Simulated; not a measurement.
Structure of amorphous Si26O58 on silicon (111) (periodic cell): Atoms 1 to 48 are the crystal's; the lateral cell is the crystal's, and c was relaxed.

```
CELL_PARAMETERS angstrom
      7.73575     0.00000     0.00000
      0.00000    13.39871     0.00000
      0.00000     0.00000    23.14152
ATOMIC_POSITIONS crystal
  Si 0.26035 0.09444 0.01652
  Si 0.00670 0.35645 0.02525
  Si 0.27200 0.60285 0.02163
  Si 0.99349 0.85193 0.00960
  Si 0.73845 0.10687 0.00937
  Si 0.49350 0.33558 0.01522
  Si 0.76105 0.58539 0.02468
  Si 0.49588 0.83326 0.01219
  Si 0.99256 0.02004 0.04130
  Si 0.24994 0.26060 0.05692
  Si 0.02150 0.51759 0.06146
  Si 0.23937 0.76913 0.05136
  Si 0.51038 0.00491 0.04321
  Si 0.75179 0.26659 0.05002
  Si 0.50412 0.50424 0.05445
  Si 0.75513 0.75835 0.04788
  Si 0.00371 0.02051 0.14410
  Si 0.26021 0.26380 0.16108
  Si 0.01301 0.50148 0.16338
  Si 0.23419 0.76527 0.15099
  Si 0.51446 0.00393 0.14556
  Si 0.74418 0.25985 0.14918
  Si 0.50421 0.51111 0.15741
  Si 0.75940 0.76040 0.15170
  Si 0.99614 0.18400 0.18453
  Si 0.26857 0.43092 0.20297
  Si 0.93686 0.64889 0.20894
  Si 0.25156 0.93374 0.17635
  Si 0.50780 0.16658 0.18598
  Si 0.74569 0.41826 0.19103
  Si 0.48811 0.68434 0.18258
  Si 0.77022 0.92945 0.18361
  Si 0.95385 0.22365 0.28422
  Si 0.29843 0.46896 0.30813
  Si 0.05867 0.72882 0.32676
  Si 0.28288 0.95480 0.27511
  Si 0.56528 0.18498 0.28653
  Si 0.71899 0.33794 0.28349
  Si 0.50081 0.72514 0.28175
  Si 0.78764 0.93806 0.28541
  Si 0.34084 0.13053 0.34831
  Si 0.17883 0.31298 0.32467
  Si 0.31306 0.64793 0.34620
  Si 0.05422 0.89786 0.33012
  Si 0.79879 0.09336 0.32890
  Si 0.57219 0.43182 0.35184
  Si 0.72591 0.63131 0.31795
  Si 0.52206 0.88198 0.32363
  Si 0.13455 0.11940 0.89706
  Si 0.95595 0.46169 0.79978
  Si 0.92813 0.18686 0.54388
  Si 0.95889 0.32382 0.89971
  Si 0.18576 0.57287 0.51677
  Si 0.76097 0.59995 0.88797
  Si 0.01950 0.01765 0.64038
  Si 0.21078 0.83792 0.64653
  Si 0.31986 0.26869 0.55965
  Si 0.30863 0.62551 0.63744
  Si 0.40449 0.69594 0.90781
  Si 0.60520 0.22822 0.90516
  Si 0.79348 0.59204 0.51907
  Si 0.00630 0.67457 0.71226
  Si 0.72615 0.80985 0.50008
  Si 0.68596 0.64737 0.65024
  Si 0.81923 0.84187 0.63331
  Si 0.48618 0.43786 0.48092
  Si 0.84442 0.03077 0.46541
  Si 0.38227 0.14575 0.79829
  Si 0.51841 0.18778 0.67615
  Si 0.05796 0.74120 0.84436
  Si 0.35318 0.75588 0.46324
  Si 0.32889 0.00716 0.71113
  Si 0.92981 0.91384 0.91179
  Si 0.18595 0.96068 0.41438
  O  0.13577 0.92688 0.60636
  O  0.01115 0.85763 0.85398
  O  0.00008 0.39318 0.95574
  O  0.00820 0.78117 0.66595
  O  0.98351 0.53999 0.51154
  O  0.51779 0.78593 0.50423
  O  0.75687 0.56089 0.95397
  O  0.80066 0.51225 0.84104
  O  0.23919 0.07810 0.29278
  O  0.31367 0.61242 0.95002
  O  0.44826 0.34561 0.52685
  O  0.39585 0.02664 0.77721
  O  0.68753 0.13339 0.94068
  O  0.17528 0.61406 0.69155
  O  0.04301 0.37483 0.84179
  O  0.02321 0.71664 0.77594
  O  0.33797 0.04738 0.40077
  O  0.06329 0.70959 0.25516
  O  0.87844 0.68620 0.35530
  O  0.24988 0.55564 0.58414
  O  0.53573 0.38987 0.41847
  O  0.67021 0.76988 0.65955
  O  0.30325 0.49938 0.47666
  O  0.30730 0.74382 0.61764
  O  0.49997 0.59573 0.66076
  O  0.83938 0.95432 0.65684
  O  0.21300 0.69029 0.50135
  O  0.26031 0.72109 0.85797
  O  0.45348 0.06285 0.66520
  O  0.39508 0.21042 0.73921
  O  0.46566 0.79759 0.94246
  O  0.03723 0.21785 0.92026
  O  0.52238 0.18244 0.84644
  O  0.81168 0.83421 0.56453
  O  0.98561 0.10957 0.59891
  O  0.99940 0.02709 0.90019
  O  0.47697 0.29911 0.94523
  O  0.75650 0.30582 0.88508
  O  0.24765 0.23354 0.37498
  O  0.40242 0.67931 0.41015
  O  0.19610 0.14603 0.83211
  O  0.77179 0.90562 0.46067
  O  0.12371 0.04156 0.69992
  O  0.78829 0.08098 0.39999
  O  0.28841 0.09704 0.94394
  O  0.76484 0.61851 0.58793
  O  0.82811 0.61576 0.69936
  O  0.31894 0.88260 0.70031
  O  0.81250 0.58617 0.25789
  O  0.57417 0.65196 0.87370
  O  0.14940 0.23156 0.52805
  O  0.92491 0.67734 0.88376
  O  0.26718 0.86029 0.44436
  O  0.80126 0.69746 0.48356
  O  0.36673 0.24267 0.62374
  O  0.67194 0.53888 0.36119
  O  0.05860 0.01268 0.46116
  O  0.64110 0.51248 0.50253
```

These are PBE, scalar-relativistic without spin-orbit coupling (plane waves to 420 eV, PAW) values and carry that method's errors.

The film was packed at random, melted and quenched on the CHGNet potential while the crystal's atoms were held, annealed with the faces free, and all was then relaxed with DFT. O atoms were pushed apart under 1.9 Å during the dynamics, to hinder bonds among them. The hot cell started wider than the set density and was brought back towards it in steps. It is the lowest in DFT energy of 4 quenches. It is a model cell: composition and starting density were chosen by hand. No dispersion term was used.

Neighbours within Si-Si 2.60 Å, Si-O 2.00 Å, O-O 1.58 Å count as bonded. Two cations that share two anions don't count as bonded, nor two that share one unless they lie closer than Si-Si 2.38 Å.

**Question.** Which bonds join crystal and film, and how many per nm² of interface (two interfaces a cell)?

**Answer.** Si-O: 23 (11.1 per nm²), Si-Si: 2 (1.0 per nm²).

**Question.** Give the coordination and bond lengths of the film's atoms.

**Answer.** 
| Property | Value |
|---|---|
| Mean coordination of Si by anions | 3.62 (3 with 2, 4 with 3, 19 with 4); 2 close contacts or bonds to cations besides |
| Mean coordination of O | 2.02 (57 with 2, 1 with 3) |
| Mean Si-O bond | 1.650 Å (spread 0.054 Å) |
| Mean Si-Si bond | 2.408 Å (spread 0.052 Å) |
| Bond angle at Si | mean 109.1°, spread 5.5° |
| Bond angle at O | mean 136.7°, spread 14.9° |

**Question.** How many Si atoms have 0, 1, 2, 3 and 4 or more oxygen neighbours?

**Answer.** 0: 32, 1: 11, 2: 6, 3: 6, 4: 19.
